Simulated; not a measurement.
The reference is PbS in the rock salt structure (space group Fm-3m, No. 225).

```xyz
2
Lattice="0.0000 3.0045 3.0045 3.0045 0.0000 3.0045 3.0045 3.0045 0.0000" Properties=species:S:1:pos:R:3 pbc="T T T"
Pb     0.0000     0.0000     0.0000
S      3.0045     3.0045     3.0045
```

Cartesian axes are those of the cell as printed.

The values are results of PBE, no spin-orbit coupling, not measurements.

Strains are applied to the cell and any free atomic positions relax.

One change was made to it. Results:

The electron mass changes from 0.16 mₑ (at L) to 0.17 mₑ along z, 0.15 mₑ across (at L); the band gap drops by 0.076 eV (0.49 eV → 0.42 eV); the shortest interatomic distance is still 3.004 Å; the energy increases by 0.5 meV/atom; the smallest direct gap decreases by 0.01 eV (0.49 eV → 0.48 eV).

### Question
What was done to the base?
(A) tensor shear ε_xy = +1.43 %
(B) tensor shear ε_xy = +2.00 %
(C) tensor shear ε_xy = +0.86 %

### Answer
C, tensor shear ε_xy = +0.86 %. For comparison, the band gap in the other runs: tensor shear ε_xy = +1.43 % gives 0.36 eV; tensor shear ε_xy = +2.00 % gives 0.31 eV.

With Pb present, leaving out spin-orbit coupling can change the band edges. Effective masses come from finite differences of ±0.01 Å⁻¹. Whether these cells are dynamically stable was not tested.
